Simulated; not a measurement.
## Sn: response to strain

Take Sn (space group I4_1/amd, No. 141) as the base.

```xyz
2
Lattice="-2.9431 2.9431 1.5919 2.9431 -2.9431 1.5919 2.9431 2.9431 -1.5919" Properties=species:S:1:pos:R:3 pbc="T T T"
Sn     0.0000     2.9431     0.7959
Sn     0.0000     0.0000     0.0000
```

Cartesian axes are those of the cell as printed.

Strains are applied to the cell and any free atomic positions relax; under biaxial strain the out-of-plane vector relaxes too; under stress the whole cell relaxes.

Level of theory: r2SCAN, PAW, cutoff 500 eV, scalar-relativistic without spin-orbit coupling.

Candidates:
(a) biaxial strain +0.64 %, plane normal [001], relaxed out of plane
(b) uniaxial strain ε_yy = +4.18 %
(c) uniaxial stress, 8 GPa tension along x
(d) uniaxial strain ε_zz = +0.59 %

Notes on the quantities. energy relative to the base: free energy F.

### Question
Order them by energy relative to the base, lowest first.

### Answer
(d) uniaxial strain ε_zz = +0.59 % (+0.1 meV/atom), (a) biaxial strain +0.64 %, plane normal [001], relaxed out of plane (+1.1 meV/atom), (b) uniaxial strain ε_yy = +4.18 % (+13 meV/atom), (c) uniaxial stress, 8 GPa tension along x (+89 meV/atom)

A biaxial case was relaxed in a doubled cell and then solved in the primitive one. Without a gap, meshes like the base's 17×17×17 leave anisotropic stresses uncertain by several tenths of a GPa, and small strain energies with them. Under the 8 GPa tension the crystal leaves the β-Sn structure and relaxes to one of space group Cmmm, close to simple hexagonal, so the energy of (c) is not that of elastically strained β-Sn. Stability under load was not tested beyond the relaxation.
